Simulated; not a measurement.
Model: beta-cristobalite SiO2(111) with single silanols, 2x2 cell, lowest Si atoms H-capped and held; cell 10.3 x 10.3 Å at 60°; in-plane lattice constant set by hand; about 7 Å thick over the host's atoms, 24 atoms held. Calculation: PBE-D3(BJ) (plane waves to 420 eV, PAW). k mesh 1 x 1 x 1. The slab states were run without spin polarisation. No spin-orbit coupling. A thicker slab, a larger cell or a denser mesh can move such energies by a tenth of an eV or more. All energies are electronic energies at 0 K, without vibrations. Each state was relaxed from one prepared geometry.

One HfCl4 a cell is brought to beta-cristobalite SiO2(111) with single silanols. Relaxed result near the molecule:

```
atom     x (Å)  y (Å)   z (Å)
------  ------  -----  ------
H(49)    9.992  0.095   9.819
O(50)    7.439  4.408   9.346
H(51)    6.562  4.681   9.688
H(53)   12.366  4.580   9.856
H(55)   10.080  7.877   9.633
Hf(a0)   8.553  4.073  11.365
Cl(a1)   6.471  4.871  12.104
Cl(a2)   9.521  3.760  13.452
Cl(a3)  10.158  5.618  10.553
Cl(a4)   8.644  1.845  10.640
```

Problem. What is the adsorption energy against the free HfCl4 and the slab before, and how much of it is dispersion?

Solution. -0.87 eV (negative: bound); the D3 term gives -0.49 eV of it.

The cristobalite slab is an idealised model of a hydroxylated silica surface, not a relaxed bulk phase.
